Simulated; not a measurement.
Take BaF$_{2}$ in the fluorite structure (space group Fm-3m, No. 225; a = 6.246 Å) as the base. Axes: x, y, z lie along the cube axes.

(Cell as relaxed with PBE.)

Levels (PAW): PBE (420 eV, spin-orbit coupling left out); PBEsol (420 eV, no SOC).

Each level relaxes its own structure.

```tsv
base	PBE	PBEsol
volume per atom	20.31 Å³	19.27 Å³
lattice parameter a	6.246 Å	6.137 Å
band gap	6.73 eV	6.83 eV
```

Modification: a free-standing slab of 1 layer (3 atoms, 3 a layer) is cut normal to [111], with 15 Å of vacuum and the in-plane cell held at bulk.

```tsv
quantity	PBE	PBEsol
band gap	5.69 eV	5.88 eV
shift of the gap caused by the change	-1.04 eV	-0.95 eV
gap character	direct at Γ	direct at Γ
valence-band top at Γ (three highest levels, from the VBM)	0.00, 0.00, -0.24 eV	0.00, 0.00, -0.32 eV
shortest interatomic distance	2.687 Å	2.639 Å
```

PBE's band gap lies 0.19 eV below PBEsol's; PBE's shift of the gap caused by the change lies 0.09 eV below PBEsol's; PBE's shortest interatomic distance lies 0.048 Å above PBEsol's (1.8 %); the two agree on the gap character. Neither level is exact; PBEsol is the comparison here, not a measurement.

No phonon test of stability was made. k-point labels follow each cell's own Brillouin zone.
